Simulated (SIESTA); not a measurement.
## Several settings converged on the (111) slab of ZrO2 (cut from a parent of space group no. 225; 6 atoms in the cell)

```yaml
crystal:
  lattice:
    - [3.61717, 0.00000, 0.00000]
    - [1.80859, 3.13256, 0.00000]
    - [0.00000, 0.00000, 18.43010]
  atoms:
    - { symbol: O, position: [0.33333, 0.33333, 0.37981] }
    - { symbol: O, position: [0.00000, 0.00000, 0.45994] }
    - { symbol: O, position: [0.66667, 0.66667, 0.54006] }
    - { symbol: O, position: [0.33333, 0.33333, 0.62019] }
    - { symbol: Zr, position: [0.66667, 0.66667, 0.41987] }
    - { symbol: Zr, position: [0.00000, 0.00000, 0.58012] }
```

Base method: GGA PBE, numerical atomic orbitals TZP, PseudoDojo PBE standard norm-conserving potentials (rewritten from UPF to PSML) in SIESTA 5.4.2.

Base settings: XC.functional = GGA; XC.authors = PBE; potentials = PseudoDojo PBE standard; PAO.BasisSize = TZP; PAO.EnergyShift = 0.01 Ry; MeshCutoff = 300 Ry; kgrid.MonkhorstPack = 4 4 1; OccupationFunction = FD; ElectronicTemperature = 0.01 eV; MaxSCFIterations = 150.

Core times come from one kind of shared machine, to one figure; runs under 30 s give none.

**The vacuum**

The mesh stays at the base's, so the ladder's end is converged at best in this setting alone.

Only quantities that move along the ladder and can be compared are tabulated; forces are left out, as grid noise moves with the cell.

| vacuum between outermost atoms (Å) | free energy less the last step's (meV/atom) | gap on the mesh (eV) |
|---|---|---|
| 3.0 | -18.41 | 3.342 |
| 4.0 | -10.05 | 3.502 |
| 5.0 | -1.02 | 3.506 |
| 6.0 | -0.23 | 3.506 |
| 7.0 | -0.03 | 3.506 |
| 8.0 | -0.22 | 3.506 |
| 10.0 | -0.12 | 3.506 |
| 12.0 | -0.08 | 3.506 |
| 14.0 | -0.07 | 3.505 |
| 17.0 | -0.18 | 3.506 |
| 20.0 | -0.01 | 3.506 |
| 25.0 | -0.08 | 3.506 |
| 30.0 | 0.00 | 3.506 |

Smallest vacuum between outermost atoms (Å) that holds the gap on the mesh within 0.02 eV of the last step, with all finer ones: 4.0; the step before is off by 0.16 eV.

Smallest vacuum between outermost atoms (Å) that holds the free energy within 0.5 meV/atom of the last step, with all finer ones: 6.0; the step before is off by 1.0 meV/atom.

**The depth of the slab**

On the (111) slab of ZrO2 (cut from a parent of space group no. 225; 3 atoms in the cell), and deeper slabs.

The mesh stays at the base's, so the ladder's end is converged at best in this setting alone.

Only quantities that move along the ladder and can be compared are tabulated; forces are left out, as grid noise moves with the cell.

| atoms | gap on the mesh (eV) | core time / last (rough) |
|---|---|---|
| 3 | 2.767 | – |
| 6 | 3.505 | – |
| 9 | 3.311 | 0.4 |
| 12 | 3.260 | 0.5 |
| 15 | 3.209 | 0.6 |
| 18 | 3.178 | 0.8 |
| 21 | 3.156 | 1 |

Smallest size that holds the gap on the mesh within 0.02 eV: not settled: the last two steps still differ by 0.022 eV, over half the tolerance, so the ladder does not show it.

On the base run: the starting cell has typed, rounded lattice constants, without a prior relaxation at this level. The slab is cut from that crystal, and its faces are unrelaxed. Its lattice was rescaled by up to half a per cent. Spin polarisation is off, though cut faces can carry moments; a gap of a slab can lie between surface states. Values carry the incompleteness of an atom-centred basis. In the base run, forces exceed 1 eV/Å.
